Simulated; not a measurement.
Cell of (CdTe)7/(HgTe)7 zinc blende (110) superlattice on CdTe, with its geometry taken from a PBE run:

```xyz
28
Lattice="4.6798 0.0000 0.0000 0.0000 6.6163 0.0000 0.0000 0.0000 32.9262" Properties=species:S:1:pos:R:3 pbc="T T T"
Cd     0.0000    -0.0118    -0.0036
Te     2.3399     1.6401    -0.0047
Cd     2.3399     3.2915     2.3379
Te     0.0000     4.9463     2.3351
Cd     0.0000    -0.0178     4.6783
Te     2.3399     1.6366     4.6782
Cd     2.3399     3.2902     7.0196
Te     0.0000     4.9449     7.0196
Cd     0.0000    -0.0178     9.3608
Te     2.3399     1.6366     9.3609
Cd     2.3399     3.2915    11.7012
Te     0.0000     4.9463    11.7040
Cd     0.0000    -0.0118    14.0428
Te     2.3399     1.6401    14.0438
Hg     2.3399     3.3095    16.3908
Te     0.0000     4.9761    16.4018
Hg     0.0000     0.0122    18.7566
Te     2.3399     1.6773    18.7603
Hg     2.3399     3.3212    21.1189
Te     0.0000     4.9894    21.1210
Hg     0.0000     0.0128    23.4827
Te     2.3399     1.6819    23.4827
Hg     2.3399     3.3212    25.8464
Te     0.0000     4.9894    25.8443
Hg     0.0000     0.0122    28.2087
Te     2.3399     1.6773    28.2050
Hg     2.3399     3.3095    30.5745
Te     0.0000     4.9761    30.5635
```

The numbers are results of r2SCAN (plane waves to 500 eV, PAW), not measurements. Scalar-relativistic, without spin–orbit coupling. Its k-point mesh 7×5×1, Fermi–Dirac width 0.01 eV.

### Question
Give the plane-averaged electrostatic potential energy of an electron along the normal (the smooth PAW potential), about its mean over the cell.

### Answer
(z (Å), V (eV)): (0.000, -0.17); (0.271, -0.50); (0.542, -0.57); (0.813, 0.67); (1.084, 2.10); (1.355, 1.68); (1.626, 0.03); (1.897, -0.66); (2.168, -0.32); (2.439, -0.25); (2.710, -0.65); (2.981, -0.28); (3.252, 1.31); (3.523, 2.20); (3.794, 1.11); (4.200, -0.66); (4.471, -0.39); (4.742, -0.21); (5.013, -0.60); (5.284, -0.41); (5.555, 1.07); (5.826, 2.20); (6.097, 1.35); (6.368, -0.25); (6.639, -0.64); (6.910, -0.25); (7.181, -0.32); (7.452, -0.67); (7.723, 0.00); (7.994, 1.66); (8.265, 2.12); (8.536, 0.72); (8.807, -0.55); (9.078, -0.52); (9.349, -0.19); (9.620, -0.48); (9.891, -0.60); (10.162, 0.57); (10.433, 2.06); (10.704, 1.78); (10.975, 0.12); (11.246, -0.67); (11.517, -0.36); (11.788, -0.22); (12.059, -0.62); (12.466, 0.33); (12.737, 1.92); (13.008, 1.93); (13.279, 0.34); (13.550, -0.65); (13.821, -0.41); (14.092, -0.18); (14.363, -0.54); (14.634, -0.41); (14.905, 1.04); (15.176, 2.29); (15.447, 1.56); (15.718, -0.58); (15.989, -1.71); (16.260, -1.51); (16.531, -1.46); (16.802, -1.61); (17.073, -0.49); (17.344, 1.62); (17.615, 2.39); (17.886, 1.07); (18.157, -1.02); (18.428, -1.69); (18.699, -1.41); (18.970, -1.57); (19.241, -1.50); (19.512, 0.07); (19.783, 2.04); (20.054, 2.20); (20.325, 0.41); (20.731, -1.68); (21.002, -1.47); (21.273, -1.50); (21.544, -1.63); (21.815, -0.39); (22.086, 1.73); (22.357, 2.35); (22.628, 0.91); (22.899, -1.12); (23.170, -1.68); (23.441, -1.41); (23.712, -1.60); (23.983, -1.47); (24.254, 0.22); (24.525, 2.12); (24.796, 2.14); (25.067, 0.27); (25.338, -1.44); (25.609, -1.60); (25.880, -1.41); (26.151, -1.68); (26.422, -1.16); (26.693, 0.85); (26.964, 2.34); (27.235, 1.76); (27.506, -0.34); (27.777, -1.62); (28.048, -1.50); (28.319, -1.46); (28.590, -1.68); (28.997, 0.38); (29.268, 2.20); (29.539, 2.08); (29.810, 0.15); (30.081, -1.45); (30.352, -1.55); (30.623, -1.42); (30.894, -1.73); (31.165, -1.11); (31.436, 0.95); (31.707, 2.29); (31.978, 1.57); (32.249, -0.09); (32.520, -0.62); (32.791, -0.25)
